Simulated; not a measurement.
Consider a periodic stack without vacuum, fcc Cu (0 0 1) on zinc-blende GaAs (0 0 1) (film strained to the substrate, faces as cut): substrate slab As12Ga10, film Cu30, surface cells [[0, -1], [2, 1]] and [[-3, -1], [-1, -2]], film strained by +0.1 and +0.1 %, faces As/As and Cu/Cu as cut (like faces can put a slab off its formula). Its start:

```
Cu15Ga5As6
1.0
    5.74565     0.00000     0.04369
    0.00000     5.74565    -0.01977
   -2.65073    -0.10029    27.10303
As Ga Cu
12 10 30
Direct
  0.82150   0.22856   0.13682
  0.33981   0.71413   0.13670
  0.22747   0.14704   0.02560
  0.85404   0.76482   0.03256
  0.90877   0.25029   0.35090
  0.41864   0.74017   0.35045
  0.36802   0.23413   0.24301
  0.87626   0.74066   0.24368
  0.89231   0.34416   0.56442
  0.53639   0.68566   0.56440
  0.43348   0.23635   0.45686
  0.95102   0.75950   0.45742
  0.10653   0.97590   0.18832
  0.61164   0.48180   0.19189
  0.56083   0.96624   0.08259
  0.06717   0.45560   0.08318
  0.17788   0.98752   0.40112
  0.67765   0.49041   0.40626
  0.64347   0.99089   0.29689
  0.14814   0.48575   0.29698
  0.71422   0.00025   0.51176
  0.20695   0.49373   0.51044
  0.74478   0.02406   0.69748
  0.35009   0.22602   0.69652
  0.54648   0.62106   0.69708
  0.15279   0.82091   0.69733
  0.94842   0.42240   0.69808
  0.83145   0.71812   0.63310
  0.41892   0.92481   0.63097
  0.61448   0.32323   0.62929
  0.21947   0.51779   0.62731
  0.02273   0.11364   0.63341
  0.80266   0.02851   0.82931
  0.40224   0.22850   0.83023
  0.60293   0.62903   0.83033
  0.20186   0.82950   0.82933
  0.00203   0.42872   0.82935
  0.87423   0.72586   0.76313
  0.47525   0.92600   0.76360
  0.67410   0.32635   0.76397
  0.27613   0.52532   0.76402
  0.07570   0.12563   0.76302
  0.86148   0.04092   0.96425
  0.46397   0.23582   0.96078
  0.64806   0.63014   0.95961
  0.25371   0.83105   0.96322
  0.05911   0.44327   0.96414
  0.93101   0.73350   0.89594
  0.53012   0.93271   0.89590
  0.73412   0.32999   0.89628
  0.32608   0.53288   0.89589
  0.12892   0.13073   0.89591
```

The start was prepared with a machine-learned potential, and the result is one local minimum, with the in-plane cell held and forces under 0.04 eV/Å; the film can end far from its bulk form.

Calculation: PBE (plane waves to 420 eV, PAW). Scalar-relativistic, without spin–orbit coupling; the runs are not spin-polarised; PBE gaps are too small against experiment. Its k-point mesh 5×5×1, Fermi–Dirac width 0.05 eV.

Problem. Predict the relaxed interface.

Solution. 
| Item | Value |
|---|---|
| interface area | 33.0 Å² |
| period | 27.26 Å |
| gaps between the outermost planes at the two interfaces | 1.64 and 1.63 Å |
| As–Cu contacts across the interfaces within 1.22 times the sum of covalent radii | 12, mean 2.49 Å |
| estimate of the barrier | withheld, since the Fermi level falls at or inside a band of the host, which a slab this thin can't settle |
